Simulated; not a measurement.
TaAs: alloy series

Consider TaAs (space group I4_1md, No. 109; a = 3.463 Å, c = 11.733 Å).

The other end (x = 1) is TaBi (space group I4_1md, No. 109; a hypothetical phase, not in the database extracts checked): 23.23 Å³/atom, gap zero; this end may not be an ambient phase.

Bi replaces a fraction x of As; each row is one arrangement (x, atoms in the cell, starting space group or random), fully relaxed.

Calculations: plane-wave PAW DFT at the PBE level (unnamed code 420 eV), no spin-orbit coupling.

Notes on the quantities. mixing energy: to 0.01 eV only: unlike meshes or grids; against an end that may be hypothetical; deviation of the volume from the linear: Vegard-type) interpolation.

```tsv
variant	shortest interatomic distance	mixing energy	deviation of the volume from the linear
base	2.622 Å	–	–
x(Bi) = 0.25, 8 atoms, Pmm2	2.595 Å	+0.04 eV/atom	0.0 %
x(Bi) = 0.5, 4 atoms, Imm2	2.610 Å	+0.05 eV/atom	+0.2 %
x(Bi) = 0.5, 8 atoms, Pc	2.634 Å	+0.12 eV/atom	+0.4 %
x(Bi) = 0.75, 8 atoms, Cm	(withheld)	(withheld)	(withheld)
```

**Question.** Some entries are withheld; estimate them.

**Answer.** 
- x(Bi) = 0.75, 8 atoms, Cm, shortest interatomic distance: 2.631 Å
- x(Bi) = 0.75, 8 atoms, Cm, mixing energy: +0.02 eV/atom
- x(Bi) = 0.75, 8 atoms, Cm, deviation of the volume from the linear: +0.3 %

Each cell is one ordered arrangement of few atoms, which overstates ordering effects compared with a random alloy. Spin-orbit coupling, missing from the scalar runs, can matter with Bi and Ta. Stability against distortions was not tested. The final runs are not spin-polarised. TaAs itself is a semimetal, so its lack of a gap is real.
